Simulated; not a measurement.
Base system: GeSe₂ (space group I-42d, No. 122; a cell from a computed database, its experimental status unchecked).

```
GeSe2
1.0
   -2.89541     2.89541     4.80249
    2.89541    -2.89541     4.80249
    2.89541     2.89541    -4.80249
Ge Se
2 4
Direct
  0.75000   0.25000   0.50000
  0.00000   0.00000   0.00000
  0.62446   0.62500   0.49946
  0.37500   0.87446   0.99946
  0.12554   0.12500   0.50054
  0.87500   0.37554   0.00054
```

Cartesian axes are those of the cell as printed.

All numbers come from PBEsol (plane waves to 420 eV, PAW, no spin-orbit coupling).

One thing is altered: the cell is compressed by 1.97 % along z with no lateral relaxation, atoms relaxed at fixed cell.

Task: Estimate the effect on the energy relative to the base and largest internal atomic displacement.

Result: The energy rises by 1.2 meV/atom; the largest internal atomic displacement amounts to 0.012 Å.

The cells carry an imposed strain or load. Whether these cells are dynamically stable was not tested.

The program is a code for electronic structure.
